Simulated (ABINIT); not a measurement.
Input and output of a self-consistent single point for ZrC (Fm-3m, 2 atoms in the cell) (ABINIT)

Level of theory: PBE, norm-conserving pseudopotentials (PseudoDojo nc-sr-05 PBE standard) (plane waves; ABINIT 10.0.3).

Input:

```
# ZrC, PseudoDojo nc-sr-05 PBE standard
pp_dirpath "./"
pseudos "Zr.upf, C.upf"
acell 3*1.0
rprim
         0.0000000000    4.3631414060    4.3631414060
         4.3631414060    0.0000000000    4.3631414060
         4.3631414060    4.3631414060    0.0000000000
natom 2
ntypat 2
znucl 40 6
typat 1 2
xred
         0.0000000000    0.0000000000    0.0000000000
         0.5000000000    0.5000000000    0.5000000000
ecut 1116 eV
ixc 11
occopt 7
tsmear 0.00734986
nband 13
kptopt 1
ngkpt 10 10 10
nshiftk 1
shiftk 0 0 0
nstep 60
tolvrs 1.0e-11
prtwf 0
prtden 0
```

The program printed (abridged):

```
 Symmetries : space group Fm -3 m (#225); Bravais cF (face-center cubic)

 -outvars: echo values of preprocessed input variables --------
            acell      1.0000000000E+00  1.0000000000E+00  1.0000000000E+00 Bohr
             ecut      4.10122471E+01 Hartree
              ixc          11
         kptrlatt       10    0    0      0   10    0      0    0   10
          kptrlen      6.17041375E+01
            natom           2
            nband          13
            ngfft          36      36      36
             nkpt          47
            nstep          60
             nsym          48
           ntypat           2
           occopt           7
            rprim      0.0000000000E+00  4.3631414060E+00  4.3631414060E+00
                       4.3631414060E+00  0.0000000000E+00  4.3631414060E+00
                       4.3631414060E+00  4.3631414060E+00  0.0000000000E+00
          spgroup         225
           tolvrs      1.00000000E-11
           tsmear      7.34986000E-03 Hartree
            typat      1  2
             xred      0.0000000000E+00  0.0000000000E+00  0.0000000000E+00
                       5.0000000000E-01  5.0000000000E-01  5.0000000000E-01
            znucl       40.00000    6.00000

== DATASET  1 ==================================================================

 Exchange-correlation functional for the present dataset will be:
  GGA: Perdew-Burke-Ernzerhof functional - ixc=11
 Citation for XC functional:
  J.P.Perdew, K.Burke, M.Ernzerhof, PRL 77, 3865 (1996)

 Real(R)+Recip(G) space primitive vectors, cartesian coordinates (Bohr,Bohr^-1):
 R(1)=  0.0000000  4.3631414  4.3631414  G(1)= -0.1145963  0.1145963  0.1145963
 R(2)=  4.3631414  0.0000000  4.3631414  G(2)=  0.1145963 -0.1145963  0.1145963
 R(3)=  4.3631414  4.3631414  0.0000000  G(3)=  0.1145963  0.1145963 -0.1145963
 Unit cell volume ucvol=  1.6612227E+02 bohr^3
 Angles (23,13,12)=  6.00000000E+01  6.00000000E+01  6.00000000E+01 degrees

 getcut: wavevector=  0.0000  0.0000  0.0000  ngfft=  36  36  36
         ecut(hartree)=     41.012   => boxcut(ratio)=   2.02379

12 -101130 2 -1 1622                          pspcod,pspxc,lmax,lloc,mmax
     nproj     2     2     2

12 -101130 1 -1 1248                          pspcod,pspxc,lmax,lloc,mmax
     nproj     2     2     0

   3.69795350E+02                                ecore*ucvol(ha*bohr**3)

_setup2: Arith. and geom. avg. npw (full set) are    2083.909    2083.891

--- !BeginCycle
solver: {iscf: 7, nstep: 60, nline: 4, wfoptalg: 0, }
tolerances: {tolvrs: 1.00E-11, }
...

     iter   Etot(hartree)      deltaE(h)  residm     vres2
 ETOT  1  -56.514967989905    -5.651E+01 1.269E-01 8.815E+02
 ETOT  2  -56.433611115205     8.136E-02 6.554E-02 1.413E+03
 ETOT  3  -56.705318820825    -2.717E-01 6.709E-03 9.729E-01
 ETOT  4  -56.705544983127    -2.262E-04 2.860E-03 3.885E-01
 ETOT  5  -56.705571878541    -2.690E-05 3.840E-04 2.756E-01
 ETOT  6  -56.705626313210    -5.443E-05 1.376E-03 3.498E-02
 ETOT  7  -56.705634028663    -7.715E-06 1.837E-04 5.681E-04
 ETOT  8  -56.705634154024    -1.254E-07 4.488E-04 1.027E-07
 ETOT  9  -56.705634154043    -1.911E-11 1.587E-04 1.062E-09
 ETOT 10  -56.705634154041     1.819E-12 1.372E-04 3.999E-11
 ETOT 11  -56.705634154043    -2.174E-12 1.245E-04 4.809E-13

 At SCF step   11       vres2   =  4.81E-13 < tolvrs=  1.00E-11 =>converged.

 Cartesian components of stress tensor (hartree/bohr^3)
  sigma(1 1)= -5.01931816E-04  sigma(3 2)=  0.00000000E+00
  sigma(2 2)= -5.01931816E-04  sigma(3 1)=  0.00000000E+00
  sigma(3 3)= -5.01931816E-04  sigma(2 1)=  0.00000000E+00

 ----iterations are completed or convergence reached----

 reduced coordinates (array xred) for    2 atoms
       0.000000000000      0.000000000000      0.000000000000
       0.500000000000      0.500000000000      0.500000000000
 cartesian forces (eV/Angstrom) at end:
    1     -0.00000000000000    -0.00000000000000    -0.00000000000000
    2     -0.00000000000000    -0.00000000000000    -0.00000000000000
 frms,max,avg= 0.0000000E+00 0.0000000E+00   0.000E+00  0.000E+00  0.000E+00 e/A
 length scales=  1.000000000000  1.000000000000  1.000000000000 bohr
              =  0.529177208590  0.529177208590  0.529177208590 angstroms
 Fermi (or HOMO) energy (hartree) =   0.44563   Average Vxc (hartree)=  -0.46540
 Eigenvalues (hartree) for nkpt=  47  k points:
 kpt#   1, nband= 13, wtk=  0.00100, kpt=  0.0000  0.0000  0.0000 (reduced coord)
  -1.31555   -0.49512   -0.49512   -0.49512    0.02264    0.48039    0.48039    0.48039
   0.48601    0.48601    0.48601    0.55447    0.55447
      occupation numbers for kpt#   1
   2.00000    2.00000    2.00000    2.00000    2.00000    0.00000    0.00000    0.00000
   0.00000    0.00000    0.00000    0.00000    0.00000
 prteigrs : prtvol=0 or 1, do not print more k-points.

--- !EnergyTerms
comment             : Components of total free energy in Hartree
kinetic             :  1.85425709938368E+01
hartree             :  6.02119041675531E+00
xc                  : -1.22243114615274E+01
Ewald energy        : -4.80268807957334E+01
psp_core            :  2.22604318473709E+00
local_psp           : -2.84103656761008E+01
non_local_psp       :  5.16634532665207E+00
internal            : -5.67054080113803E+01
'-kT*entropy'       : -2.26142663022484E-04
total_energy        : -5.67056341540433E+01
total_energy_eV     : -1.54303877799040E+03
band_energy         : -3.38683043682226E+00
...

-Cartesian components of stress tensor (GPa)         [Pressure=  1.4767E+01 GPa]
- sigma(1 1)= -1.47673414E+01  sigma(3 2)=  0.00000000E+00
- sigma(2 2)= -1.47673414E+01  sigma(3 1)=  0.00000000E+00
- sigma(3 3)= -1.47673414E+01  sigma(2 1)=  0.00000000E+00

 Calculation completed.
```

The run converged in 11 iterations.

The starting cell has typed, rounded lattice constants, without a prior relaxation at this level. Its lattice was rescaled by a random factor within 2.5 % of one. With a pressure of about 15 GPa the cell is away from its equilibrium volume at this level.

Cost on one core of a shared machine: roughly 30 s.
